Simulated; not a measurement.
# Computed paths: interstitial H in rhombohedral GeTe, charge state +1

Defect migration in rhombohedral GeTe: interstitial H, charge state +1. Computed with PBE, PAW (plane waves to 420 eV).

54-site cell at the relaxed PBE lattice, one k-point at (0.125, 0.250, 0.250), smearing 0.01 eV, spin-restricted, no finite-size correction. Static, classical nuclei. Spin-orbit coupling is left out. The charge state is imposed; whether it is stable for some Fermi level was not computed. Sites that were not tried may lie lower.

Barriers: single points on a 2×2×2 k-point mesh shifted by half a step along c at the bands' geometries (they differ from the bands' own by up to 0.06 eV, and are uncertain by about as much).

```csv
Route,Start site over the lowest site run (eV),Hop (Å),Forward barrier (eV),Backward barrier (eV),Neighbours at the start,Neighbours at the saddle,Saddle order,"Forward, on the band's own sampling (eV)"
"a concerted move, in which Ge travels most (the hop length and the neighbours are those of this Ge atom, which stays bonded to the H)",0.00,1.03,0.39,0.06,H at 1.56 Å,H at 1.57 Å,"not checked, on a symmetry element",0.34
```

Paths come from CI-NEB runs.  A band can be held on a symmetry element, so unchecked saddle points there may be too high.

The whole set of runs took very roughly 3 core-hours.
